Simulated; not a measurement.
The reference is CdF2 in the fluorite structure (space group Fm-3m, No. 225).

```xyz
3
Lattice="0.0000 2.6920 2.6920 2.6920 0.0000 2.6920 2.6920 2.6920 0.0000" Properties=species:S:1:pos:R:3 pbc="T T T"
Cd     0.0000     0.0000     0.0000
F      1.3460     1.3460     1.3460
F      4.0380     4.0380     4.0380
```

Cartesian axes are those of the cell as printed.

Calculations: PBEsol, without spin-orbit coupling.

Perturbation: tensor shear ε_xy = +2.00 % (engineering shear γ = 0.0400); the atoms relax in the strained cell.

### Question
Predict the stress tensor and what it implies for the stiffness.

### Answer
Stress of the strained cell less that of the base (GPa, compression positive):
```
   0.12   -0.82    0.00
  -0.82    0.12    0.00
   0.00    0.00    0.12
```

Then −Δσ/γ with γ = 2ε = 0.0400 gives secant stiffness values (nonlinear terms included at this strain): C66 ≈ 20 GPa.

Whether these cells are dynamically stable was not tested.
